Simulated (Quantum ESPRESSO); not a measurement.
# Worked example: self-consistent single point of a (101) slab of Hf (cut from a parent of space group no. 194; 8 atoms in the cell) in Quantum ESPRESSO

Level of theory: PBEsol, PseudoDojo standard norm-conserving (PBESOL) pseudopotentials (plane waves; Quantum ESPRESSO 7.5).

Input as run:

```fortran
&control
   calculation = 'scf',
   prefix = 'Hf',
   outdir = './tmp',
   pseudo_dir = './',
   verbosity = 'high',
   tprnfor = .true.,
   tstress = .true.,
/
&system
   ibrav = 0,
   nat = 8,
   ntyp = 1,
   ecutwfc = 60,
   occupations = 'smearing',
   smearing = 'marzari-vanderbilt',
   degauss = 0.0073499,
/
&electrons
   conv_thr = 1.0d-10,
   mixing_beta = 0.5,
   mixing_mode = 'local-TF',
/
ATOMIC_SPECIES
Hf   178.4900  Hf.upf
CELL_PARAMETERS angstrom
   3.1604560000     0.0000000000     0.0000000000
   1.5802280000     5.6953740000     0.0000000000
   0.0000000000     0.0000000000    23.6776000000
ATOMIC_POSITIONS alat
Hf    0.4999997500    0.4712485270    2.6591427523
Hf    0.4999997500    1.4416506893    2.5312796847
Hf    0.9999997500    0.0550614547    3.4262762070
Hf    0.9999997500    1.0254636169    3.2984131394
Hf    0.9999997500    1.4409478806    4.1934171535
Hf    0.4999997500    0.6092765446    4.0655540859
Hf    0.4999997500    1.0247608083    4.9605506081
Hf    0.9999997500    0.1930894722    4.8326875405
K_POINTS automatic
9 9 1  0 0 0
```

Output (repeated stretches shortened):

```
     Message from routine setup:
     using ibrav=0 with symmetry is DISCOURAGED, use correct ibrav instead
     G-vector sticks info
     --------------------
     sticks:   dense  smooth     PW     G-vecs:    dense   smooth      PW
     Sum        1227    1227    351               180667   180667   28273

     bravais-lattice index     =            0
     lattice parameter (alat)  =       5.9724  a.u.
     unit-cell volume          =    2876.1152 (a.u.)^3
     number of atoms/cell      =            8
     number of atomic types    =            1
     number of electrons       =        96.00
     number of Kohn-Sham states=           58
     kinetic-energy cutoff     =      60.0000  Ry
     charge density cutoff     =     240.0000  Ry
     scf convergence threshold =      1.0E-10
     mixing beta               =       0.5000
     number of iterations used =            8  local-TF  mixing
     Exchange-correlation= PBESOL
                           (   1   4  10   8   0   0   0)

     crystal axes: (cart. coord. in units of alat)
               a(1) = (   1.000000   0.000000   0.000000 )
               a(2) = (   0.500000   1.802073   0.000000 )
               a(3) = (   0.000000   0.000000   7.491830 )

     reciprocal axes: (cart. coord. in units 2 pi/alat)
               b(1) = (  1.000000 -0.277458  0.000000 )
               b(2) = (  0.000000  0.554916  0.000000 )
               b(3) = (  0.000000  0.000000  0.133479 )

     ./Hf.upf
     Pseudo is Norm-conserving + core correction, Zval = 12.0
     Using radial grid of 1656 points,  8 beta functions with:

     atomic species   valence    mass     pseudopotential
     Hf               12.00   178.49000     Hf( 1.00)

      2 Sym. Ops. (no inversion) found

   Cartesian axes

     site n.     atom                  positions (alat units)
         1        Hf     tau(   1) = (   0.4999998   0.4712485   2.6591428  )
   [... lines left out ...]
         1        Hf     tau(   1) = (  0.3692480  0.2615035  0.3549390  )
         2        Hf     tau(   2) = (  0.1000020  0.7999955  0.3378720  )
         3        Hf     tau(   3) = (  0.9847225  0.0305545  0.4573350  )
         4        Hf     tau(   4) = (  0.7154765  0.5690465  0.4402680  )
         5        Hf     tau(   5) = (  0.6001970  0.7996055  0.5597320  )
         6        Hf     tau(   6) = (  0.3309510  0.3380975  0.5426650  )
         7        Hf     tau(   7) = (  0.2156715  0.5686565  0.6621280  )
         8        Hf     tau(   8) = (  0.9464255  0.1071485  0.6450610  )

     number of k points=    25  Marzari-Vanderbilt smearing, width (Ry)=  0.0073
                       cart. coord. in units 2pi/alat
        k(    1) = (   0.0000000   0.0000000   0.0000000), wk =   0.0246914
        k(    2) = (   0.0000000   0.0616574   0.0000000), wk =   0.0493827
        k(    3) = (   0.0000000   0.1233147   0.0000000), wk =   0.0493827
   [... 22 lines left out ...]

     Dense  grid:   180667 G-vectors     FFT dimensions: (  30,  60, 225)

     Initial potential from superposition of free atoms

     starting charge      95.9865, renormalised to      96.0000

     negative rho (up, down):  6.353E-05 0.000E+00
     Self-consistent Calculation

     iteration #  1     ecut=    60.00 Ry     beta= 0.50
     Davidson diagonalization with overlap

---- Real-time Memory Report at c_bands before calling an iterative solver
           742 MiB given to the printing process from OS
           691 MiB allocation reported by mallinfo(arena+hblkhd)
------------------
     ethr =  1.00E-02,  avg # of iterations =  2.3

     total energy              =    -901.77333605 Ry
     estimated scf accuracy    <       4.35310279 Ry

     iteration #  2     ecut=    60.00 Ry     beta= 0.50
     Davidson diagonalization with overlap

---- Real-time Memory Report at c_bands before calling an iterative solver
           813 MiB given to the printing process from OS
           752 MiB allocation reported by mallinfo(arena+hblkhd)
------------------
     ethr =  4.53E-03,  avg # of iterations =  1.0

     total energy              =    -901.69663984 Ry
     estimated scf accuracy    <       1.17550962 Ry

     iteration #  3     ecut=    60.00 Ry     beta= 0.50
   [... lines left out ...]
------------------
     ethr =  1.22E-03,  avg # of iterations =  3.7

     total energy              =    -901.75012714 Ry
     estimated scf accuracy    <       0.10329107 Ry

   [... 16 blocks of this kind left out ...]

     iteration # 20     ecut=    60.00 Ry     beta= 0.50
     Davidson diagonalization with overlap

---- Real-time Memory Report at c_bands before calling an iterative solver
           852 MiB given to the printing process from OS
           796 MiB allocation reported by mallinfo(arena+hblkhd)
------------------
     ethr =  7.69E-13,  avg # of iterations =  5.8

     total energy              =    -901.76952866 Ry
     estimated scf accuracy    <          2.0E-10 Ry

     iteration # 21     ecut=    60.00 Ry     beta= 0.50
     Davidson diagonalization with overlap

---- Real-time Memory Report at c_bands before calling an iterative solver
           852 MiB given to the printing process from OS
           796 MiB allocation reported by mallinfo(arena+hblkhd)
------------------
     ethr =  2.09E-13,  avg # of iterations =  2.4
     End of self-consistent calculation

          k = 0.0000 0.0000 0.0000 ( 22619 PWs)   bands (ev):

   -58.4285 -58.4285 -58.1966 -58.1965 -57.9758 -57.9374 -57.9154 -57.9148
   -27.2894 -27.2677 -27.2052 -27.1831 -27.0993 -27.0735 -26.8897 -26.8014
   -26.7947 -26.7943 -26.6959 -26.6197 -26.5932 -26.5542 -26.5501 -26.4847
   -26.4433 -26.4189 -26.3935 -26.3579 -26.3488 -26.3458 -26.2580 -26.2542
    -3.1832  -2.0272  -0.6875   0.1406   0.3724   0.6218   1.1742   1.3107
     2.6251   2.6286   3.0600   3.2779   3.5827   3.7562   3.8127   3.8533
     4.0681   4.4852   4.7344   4.8243   4.9054   5.0033   5.1602   5.3141
     5.3336   5.5611

     occupation numbers
     1.0000   1.0000   1.0000   1.0000   1.0000   1.0000   1.0000   1.0000
     1.0000   1.0000   1.0000   1.0000   1.0000   1.0000   1.0000   1.0000
     1.0000   1.0000   1.0000   1.0000   1.0000   1.0000   1.0000   1.0000
     1.0000   1.0000   1.0000   1.0000   1.0000   1.0000   1.0000   1.0000
     1.0000   1.0000   1.0000   1.0000   1.0000   1.0000   1.0000   1.0000
     1.0000   1.0000   1.0000   1.0000   1.0293   0.7041   0.3024   0.1170
     0.0000   0.0000   0.0000   0.0000   0.0000   0.0000   0.0000   0.0000
     0.0000   0.0000

          k = 0.0000 0.0617 0.0000 ( 22635 PWs)   bands (ev):

   -58.4283 -58.4283 -58.1968 -58.1967 -57.9744 -57.9368 -57.9201 -57.9121
   -27.2786 -27.2583 -27.1965 -27.1771 -27.0898 -27.0567 -26.8891 -26.8021
   -26.7961 -26.7956 -26.7128 -26.6322 -26.5984 -26.5544 -26.5484 -26.5023
   -26.4288 -26.4286 -26.3814 -26.3807 -26.3454 -26.3377 -26.2753 -26.2561
    -3.0951  -1.9461  -0.6149   0.1690   0.2762   0.5527   1.0693   1.4006
     2.4736   2.8367   2.9571   3.2519   3.5045   3.7271   3.8217   3.8646
     4.0977   4.4515   4.6323   4.7726   4.8122   4.9572   5.1829   5.2522
     5.3955   5.5150

     occupation numbers
     1.0000   1.0000   1.0000   1.0000   1.0000   1.0000   1.0000   1.0000
     1.0000   1.0000   1.0000   1.0000   1.0000   1.0000   1.0000   1.0000
     1.0000   1.0000   1.0000   1.0000   1.0000   1.0000   1.0000   1.0000
     1.0000   1.0000   1.0000   1.0000   1.0000   1.0000   1.0000   1.0000
   [... lines left out ...]
     the Fermi energy is     3.7974 ev
!    total energy              =    -901.76952866 Ry
   [... lines left out ...]

     The total energy is F=E-TS. E is the sum of the following terms:
     one-electron contribution =   -4955.25571633 Ry
     hartree contribution      =    2470.92553150 Ry
     xc contribution           =    -225.86493271 Ry
     ewald contribution        =    1808.42615766 Ry

     convergence has been achieved in  21 iterations

     Forces acting on atoms (cartesian axes, Ry/au):

     atom    1 type  1   force =     0.00000000   -0.01570319    0.01689408
     atom    2 type  1   force =     0.00000000    0.00743853    0.02200576
     atom    3 type  1   force =     0.00000000    0.00534083   -0.02163209
     atom    4 type  1   force =     0.00000000    0.00735832   -0.01320717
     atom    5 type  1   force =     0.00000000   -0.00735827    0.01320715
     atom    6 type  1   force =     0.00000000   -0.00534074    0.02163208
     atom    7 type  1   force =     0.00000000   -0.00743856   -0.02200573
     atom    8 type  1   force =     0.00000000    0.01570308   -0.01689408

     Total force =     0.059944     Total SCF correction =     0.000013

          total   stress  (Ry/bohr**3)                   (kbar)     P=      -22.48
  -0.00017709   0.00000000   0.00000000          -26.05        0.00        0.00
   0.00000000  -0.00014711   0.00001259            0.00      -21.64        1.85
   0.00000000   0.00001259  -0.00013416            0.00        1.85      -19.73

   JOB DONE.
```

The run converged in 21 iterations.

The starting cell comes from a database of computed structures (which also holds hypothetical and non-ambient phases and stackings), without a prior relaxation at this level. The slab is cut from that crystal, and its faces are unrelaxed. Its lattice was rescaled in the plane by a random factor within 2.5 % of one.

Cost on one core of a shared machine: roughly 20 min.
